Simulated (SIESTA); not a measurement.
## Several settings converged on a (100) slab of LiI (cut from a parent of space group no. 225; 8 atoms in the cell)

```
CELL_PARAMETERS angstrom
      4.27807     0.00000     0.00000
     -4.27807     4.27807     0.00000
      0.00000     0.00000    23.07509
ATOMIC_POSITIONS crystal
  I  0.00000 0.00000 0.30336
  I  0.00000 0.50000 0.43445
  I  0.00000 0.00000 0.56555
  I  0.00000 0.50000 0.69664
  Li 0.00000 0.00000 0.43445
  Li 0.00000 0.50000 0.30336
  Li 0.00000 0.00000 0.69664
  Li 0.00000 0.50000 0.56555
```

Base method: SIESTA 5.4.2 with GGA PBE, numerical atomic orbitals DZP, PseudoDojo PBE standard norm-conserving potentials (rewritten from UPF to PSML).

Base settings: XC.functional = GGA; XC.authors = PBE; potentials = PseudoDojo PBE standard; PAO.BasisSize = DZP; PAO.EnergyShift = 0.01 Ry; MeshCutoff = 300 Ry; kgrid.MonkhorstPack = 7 7 1; OccupationFunction = FD; ElectronicTemperature = 50 meV; PAO.Polarization.NonPerturbative = true.

Core times come from one kind of shared machine, to one figure; runs under 30 s give none.

**The vacuum**

At 3.0 Å the gap between slabs is about the crystal's own layer spacing, and the layers stack as in the crystal, so that row is practically bulk LiI without surfaces.

The k-mesh stays at the base's, so the ladder's end is converged at best in this setting alone.

Only quantities that move along the ladder and can be compared are tabulated; forces are left out, as grid noise moves with the cell.

| vacuum between outermost atoms (Å) | free energy less the last step's (meV/atom) | gap on the mesh (eV) |
|---|---|---|
| 3.0 | -61.42 | 4.482 |
| 4.0 | -33.48 | 4.126 |
| 5.0 | -15.03 | 3.933 |
| 6.0 | -4.37 | 3.962 |
| 7.0 | -0.30 | 4.129 |
| 8.0 | 0.00 | 4.243 |
| 10.0 | 0.04 | 4.259 |
| 12.0 | 0.02 | 4.259 |
| 14.0 | 0.00 | 4.259 |
| 17.0 | 0.00 | 4.259 |
| 20.0 | 0.06 | 4.259 |
| 25.0 | 0.01 | 4.259 |
| 30.0 | 0.00 | 4.259 |

Smallest vacuum between outermost atoms (Å) that holds the free energy within 5 meV/atom of the last step, with all finer ones: 6.0; the step before is off by 15 meV/atom.

Smallest vacuum between outermost atoms (Å) that holds the gap on the mesh within 0.01 eV of the last step, with all finer ones: 10.0; the step before is off by 0.017 eV.

**The cutoff of the real-space grid**

The k-mesh stays at the base's, so the ladder's end is converged at best in this setting alone.

Only quantities that move along the ladder and can be compared are tabulated.

| MeshCutoff | free energy less the last step's (meV/atom) | core time / last (rough) |
|---|---|---|
| 150 Ry (164 Ry used) | -7.64 | – |
| 180 Ry (217 Ry used) | -3.65 | – |
| 210 Ry (225 Ry used) | -2.91 | – |
| 255 Ry (302 Ry used) | -1.37 | 0.3 |
| 300 Ry (370 Ry used) | -0.86 | 0.3 |
| 360 Ry (370 Ry used) | -0.83 | 0.3 |
| 450 Ry (451 Ry used) | -0.37 | 0.4 |
| 600 Ry (680 Ry used) | 0.00 | 1 |

Coarsest MeshCutoff that holds the free energy within 5 meV/atom of the last step, with all finer ones: 180 Ry (217 Ry used); the step before is off by 7.6 meV/atom.

On the base run: the starting cell has typed, rounded lattice constants, without a prior relaxation at this level. The slab is cut from that crystal, and its faces are unrelaxed. Its lattice was rescaled by up to half a per cent. Spin-orbit coupling is off. Spin polarisation is off, which suits this closed-shell ionic slab; a gap of a slab can lie between surface states. Values carry the incompleteness of an atom-centred basis.
